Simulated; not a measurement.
PBE against PBEsol: ZrO2, pressure 22.5 GPa

Base system: ZrO₂ (space group P4_2/nmc, No. 137; a = 3.621 Å, c = 5.284 Å).

(Cell as relaxed with PBE.)

Levels (PAW, earlier PAW set): PBE (420 eV, spin-orbit coupling left out); PBEsol (420 eV, spin-orbit coupling left out).

Each level relaxes its own structure.

```
base                      PBE    PBEsol
-------------------  --------  --------
volume per atom      11.55 Å³  11.09 Å³
lattice parameter a   3.621 Å   3.584 Å
band gap              4.04 eV   4.00 eV
```

Modification: cell and atoms relaxed at a pressure of 22.5 GPa.

```tsv
quantity	PBE	PBEsol
band gap	4.02 eV	…
lattice parameter a	3.522 Å	…
gap character	indirect, A → Γ	…
```

Question: Predict the PBEsol column.

Answer: 
- band gap, PBEsol: 3.86 eV
- lattice parameter a, PBEsol: 3.493 Å
- gap character, PBEsol: indirect, M → Γ

PBE's band gap lies 0.155 eV above PBEsol's; PBE's lattice parameter a lies 0.0297 Å above PBEsol's (0.9 %); they disagree on the gap character. Neither level is exact; PBEsol is the comparison here, not a measurement.

Load acts through the strain it causes; cell and atoms are relaxed under it. No phonon test of stability was made. No other phases were tried under pressure. This is not the structure that ZrO2 has at room temperature and ambient pressure.
